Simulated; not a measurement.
**A computed series for CuAu: pressure series**

Take CuAu (space group P4/mmm, No. 123; a = 2.861 Å, c = 3.552 Å) as the base.

Cell and atoms are relaxed at each pressure.

Computed with r2SCAN (PAW; 500 eV plane waves; no spin-orbit coupling).

Candidates:
(a) pressure 3 GPa
(b) pressure −2 GPa
(c) pressure 15 GPa

Before the change:

```
Quantity   Result
---------  ------
c/a ratio   1.242
```

Q: Order them by c/a ratio, lowest first.

A: (c) pressure 15 GPa (1.228), (a) pressure 3 GPa (1.239), (b) pressure −2 GPa (1.244)

Load acts through the strain it causes; cell and atoms are relaxed under it. No phonon test of stability was made. Competing high-pressure phases were not computed. All final runs are without spin polarisation.
